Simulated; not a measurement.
Carrier properties of AlAs under load (space group I-4m2)

Data:

```
AlAs
1.0
    0.00000     2.86330     2.81563
    2.86330     0.00000     2.81563
    2.86330     2.86330     0.00000
Al As
1 1
Direct
  0.00000   0.00000   0.00000
  0.75000   0.75000   0.75000
```

All values below come from r2SCAN with spin-orbit coupling, rigid bands (plane waves, PAW). Condition of this run: biaxial stress xx = yy = -1 GPa (compression positive) (the target of the relaxation). Cell: cell and atoms relaxed with r2SCAN, then loaded as said.

```
Quantity                                                                                                                                                          Result
---------------------------------------------------------------------------------------------------------------------------------------  -------------------------------
band gap                                                                                                                                                         1.64 eV
electron conductivity mass (300 K, dilute)                                                                                               0.27 (x), 0.27 (y), 0.74 (z) mₑ
hole conductivity mass (300 K, dilute)                                                                                                   0.61 (x), 0.61 (y), 0.49 (z) mₑ
effective density of states N_c (300 K)                                                                                                                      6.3e18 cm⁻³
effective density of states N_v (300 K)                                                                                                                      1.1e19 cm⁻³
density-of-states mass, electrons                                                                                                                                0.40 mₑ
density-of-states mass, holes                                                                                                                                    0.56 mₑ
Seebeck coefficient, n-type 1e19 cm⁻³, 300 K                                                                                                                   -223 μV/K
best n-type power factor at 300 K for τ = 10 fs (best axis; densities from 1e16 to 1e21 cm⁻³ tried, whether or not they can be reached)      7.9 μW/(cm·K²) at 1e20 cm⁻³
Seebeck coefficient, p-type 1e19 cm⁻³, 300 K                                                                                                                    283 μV/K
best p-type power factor at 300 K for τ = 10 fs (best axis; densities from 1e16 to 1e21 cm⁻³ tried, whether or not they can be reached)     10.6 μW/(cm·K²) at 3e20 cm⁻³
```

Rigid bands; masses and Seebeck coefficients take one relaxation time τ for all states and one kind of carrier; polarons and phonon drag are left out.
